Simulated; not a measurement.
**Short convergence ladders for a (110) slab of CsBr (cut from a parent of space group no. 221; 8 atoms in the cell)**

```
CELL_PARAMETERS angstrom
      4.26855     0.00000     0.00000
      0.00000     6.03664     0.00000
      0.00000     0.00000    23.05489
ATOMIC_POSITIONS crystal
  Cs 0.00000 0.50000 0.30362
  Br 0.50000 0.00000 0.30362
  Cs 0.00000 0.00000 0.43454
  Br 0.50000 0.50000 0.43454
  Cs 0.00000 0.50000 0.56546
  Br 0.50000 0.00000 0.56546
  Cs 0.00000 0.00000 0.69638
  Br 0.50000 0.50000 0.69638
```

Base method: PBE (plane waves, PAW).

Base settings: basis.ecutwfc = 420 eV; kpoints.mp_grid.grid = 3 2 1; hamiltonian.xc = pbe; hamiltonian.pseudopotentials = {kind: paw} (the program's default PAW files); scf.occupations.method = fermi_dirac; scf.occupations.width = 0.02 eV.

The count of work is k-points × plane waves × bands × iterations; it is no time. 

**The vacuum**

The mesh stays at the base's, so the ladder's end is converged at best in this setting alone.

Only quantities that move along the ladder and can be compared are tabulated; the gap is left out on so coarse a mesh.

```tsv
vacuum between outermost atoms (Å)	free energy less the last step's (meV/atom)	largest difference of a force vector from the last step's (eV/Å)	count of work / last
3.0	-41.55	0.095	0.31
4.0	-28.96	0.132	0.33
5.0	-11.33	0.061	0.36
6.0	-4.00	0.023	0.38
7.0	-1.38	0.008	0.41
8.0	-0.47	0.003	0.44
10.0	-0.06	0.000	0.49
12.0	-0.01	0.000	0.54
14.0	0.00	0.000	0.59
17.0	0.00	0.000	0.67
20.0	0.00	0.000	0.74
25.0	0.00	0.000	0.87
30.0	0.00	0.000	1.0
```

At 3.0 Å the space between the slabs is about the crystal's own layer spacing, and the layers stack on as in the crystal: that step is nearly bulk CsBr, not a slab with a thin vacuum.

Smallest vacuum between outermost atoms (Å) that holds the forces within 0.02 eV/Å of the last step, with all finer ones: 7.0, at 0.41 of the last step's count of work; the step before is off by 0.023 eV/Å.

Smallest vacuum between outermost atoms (Å) that holds the free energy within 5 meV/atom of the last step, with all finer ones: 6.0, at 0.38 of the last step's count of work; the step before is off by 11 meV/atom.

**The k-point mesh**

Only quantities that move along the ladder and can be compared are tabulated.

| kpoints.mp_grid.grid | free energy less the last step's (meV/atom) | largest difference of a force vector from the last step's (eV/Å) | gap on the mesh (eV) | count of work / last |
|---|---|---|---|---|
| 2 1 1 | -9.16 | 0.063 | 3.892 | 0.042 |
| 2 2 1 | 28.36 | 0.024 | 3.881 | 0.083 |
| 3 2 1 | 3.52 | 0.004 | 3.903 | 0.083 |
| 4 3 1 | 0.26 | 0.000 | 3.908 | 0.12 |
| 5 4 1 | 0.03 | 0.000 | 3.909 | 0.19 |
| 6 4 1 | 0.01 | 0.000 | 3.909 | 0.25 |
| 7 5 1 | 0.00 | 0.000 | 3.909 | 0.25 |
| 8 6 1 | 0.00 | 0.000 | 3.909 | 0.42 |
| 9 7 1 | 0.00 | 0.000 | 3.909 | 0.42 |
| 11 8 1 | 0.00 | 0.000 | 3.909 | 0.62 |
| 12 9 1 | 0.00 | 0.000 | 3.909 | 0.73 |
| 15 10 1 | 0.00 | 0.000 | 3.909 | 1.0 |

Coarsest kpoints.mp_grid.grid that holds the forces within 0.005 eV/Å of the last step, with all finer ones: 3 2 1, at 0.083 of the last step's count of work; the step before is off by 0.024 eV/Å.

Coarsest kpoints.mp_grid.grid that holds the free energy within 5 meV/atom of the last step, with all finer ones: 3 2 1, at 0.083 of the last step's count of work; the step before is off by 28 meV/atom.

**The plane-wave cutoff**

The mesh stays at the base's, so the ladder's end is converged at best in this setting alone.

Only quantities that move along the ladder and can be compared are tabulated; the gap is left out on so coarse a mesh.

| basis.ecutwfc | free energy less the last step's (meV/atom) | count of work / last |
|---|---|---|
| 210 eV | 395.41 | 0.12 |
| 250 eV | 107.66 | 0.16 |
| 295 eV | 18.31 | 0.21 |
| 355 eV | 1.05 | 0.28 |
| 420 eV | 0.47 | 0.35 |
| 505 eV | 0.10 | 0.47 |
| 630 eV | 0.03 | 0.65 |
| 840 eV | 0.00 | 1.0 |

Coarsest basis.ecutwfc that holds the free energy within 5 meV/atom of the last step, with all finer ones: 355 eV, at 0.28 of the last step's count of work; the step before is off by 18 meV/atom.

On the base run: the starting cell has typed, rounded lattice constants, without a prior relaxation at this level. The slab is cut from that crystal, and its faces are unrelaxed. Its lattice was rescaled by up to half a per cent. Spin polarisation is off, as suits a closed-shell ionic insulator; a gap of a slab can lie between surface states.

Keys are those of the program.
